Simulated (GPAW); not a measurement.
A self-consistent single point of VCu₃S₄ (P-43m, 8 atoms in the cell) with GPAW.

Computed with LDA (Perdew-Wang 92), GPAW PAW datasets LDA (gpaw-data 1.0.1) (plane waves; GPAW).

```xyz
8
Lattice="5.3699 0.0000 0.0000 0.0000 5.3699 0.0000 0.0000 0.0000 5.3699" Properties=species:S:1:pos:R:3 pbc="T T T"
V      0.0000     0.0000     0.0000
Cu     0.0000     2.6849     0.0000
Cu     2.6849     0.0000     0.0000
Cu     0.0000     0.0000     2.6849
S      4.0968     1.2731     4.0968
S      1.2731     1.2731     1.2731
S      1.2731     4.0968     4.0968
S      4.0968     4.0968     1.2731
```

Reference input (self-consistent single point, DFT PBEsol, plane waves, GPAW PAW datasets PBEsol (made by gpaw-setup)): mode = pw; ecut = 800 eV; xc = PBEsol; kpts = 5 5 5; mesh shift (steps) = 0 0 0; occupations.name = fermi-dirac; occupations.width = 0.05 eV; nbands = -8; convergence.bands = -6; symmetry.symmorphic = false; symmetry.tolerance = 0.0005; maxiter = 150. This run's input differs from it in these lines:

```diff
@@ -19,3 +19,3 @@
 calc = GPAW(mode=PW(800),
-            xc='PBEsol',
+            xc='LDA',
             kpts=(5, 5, 5),
```

Its files differ too (potentials: GPAW PAW datasets LDA (gpaw-data 1.0.1)).

Output (repeated stretches shortened):

```
     iter     time        total  log10-change:
                         energy   eigst   dens
iter:   1 --:--:--   -54.280881   +0.82
iter:   2 --:--:--   -49.618600   -0.20  -1.22
iter:   3 --:--:--   -48.816769   -0.97  -1.35
iter:   4 --:--:--   -47.696372   -0.49  -1.39
iter:   5 --:--:--   -47.467539   -1.71  -1.53
   [... 2 lines left out ...]
iter:   8 --:--:--   -47.608381   -1.07  -2.03
iter:   9 --:--:--   -47.431321   -2.40  -1.92
iter:  10 --:--:--   -47.239833   -1.44  -2.04
iter:  11 --:--:--   -47.242238   -2.71  -2.73
iter:  12 --:--:--   -47.242649c  -3.75  -2.89
iter:  13 --:--:--   -47.242566c  -4.29  -2.95
iter:  14 --:--:--   -47.242139c  -4.18  -3.01
iter:  15 --:--:--   -47.242136c  -4.79  -3.10
iter:  16 --:--:--   -47.242171c  -4.06  -3.17
iter:  17 --:--:--   -47.241972c  -4.71  -3.27
iter:  18 --:--:--   -47.241852c  -5.03  -3.51
iter:  19 --:--:--   -47.241836c  -5.25  -3.69
iter:  20 --:--:--   -47.241830c  -6.30  -4.07c
iter:  21 --:--:--   -47.241829c  -7.20  -4.30c
iter:  22 --:--:--   -47.241830c  -7.05  -4.34c
iter:  23 --:--:--   -47.241831c  -6.94  -4.37c
iter:  24 --:--:--   -47.241830c  -6.73  -4.44c
iter:  25 --:--:--   -47.241829c  -7.10  -4.55c
iter:  26 --:--:--   -47.241829c  -7.99c -4.75c
Converged after 26 iterations.

Dipole moment: (-0.000000, -0.000000, -0.000000) |e|*Ang

Energy contributions relative to reference atoms: (reference = -203919.228751)

Kinetic:        -12.830301
Potential:       +1.723683
External:        +0.000000
XC:             -36.814456
Entropy (-ST):   -0.000002
Local:           +0.679247
SIC:             +0.000000
--------------------------
Free energy:    -47.241830
Extrapolated:   -47.241829

Showing only first 2 kpts
 Kpt  Band  Eigenvalues  Occupancy
  0    33      3.47558    2.00000
  0    34      3.47558    2.00000
  0    35      5.24730    0.00000
  0    36      5.24730    0.00000

  1    33      3.50220    2.00000
  1    34      3.50220    2.00000
  1    35      5.23594    0.00000
  1    36      5.31221    0.00000

Fermi level: 4.56975

Gap: 1.176 eV
Transition (v -> c):
   [... lines left out ...]
Direct gap: 1.527 eV
   [... lines left out ...]
  2 Cu   -0.00000    0.00000    0.00000
  3 Cu    0.00000    0.00000   -0.00000
  4 S     0.18588   -0.18588    0.18588
  5 S    -0.18588   -0.18588   -0.18588
  6 S    -0.18588    0.18588    0.18588
  7 S     0.18588    0.18588   -0.18588

Stress tensor:
     0.026982     0.000000    -0.000000
     0.000000     0.026982    -0.000000
    -0.000000    -0.000000     0.026982
Stress (GPa, Voigt): [ 4.323  4.323  4.323 -0.    -0.     0.   ]
```

The run converged in 26 iterations. GPAW prints stress with tension positive. Against the reference run the pressure goes from -0.91 to -4.32 GPa, the largest force goes from 0.035 to 0.322 eV/Å and the gap on the mesh goes from 1.201 to 1.176 eV.

The starting cell comes from a database of computed structures (which also holds hypothetical and non-ambient phases and stackings), without a prior relaxation at this level. With a pressure of about -4 GPa the cell is away from its equilibrium volume at this level.

Cost on one core of a shared machine: roughly 2 min.
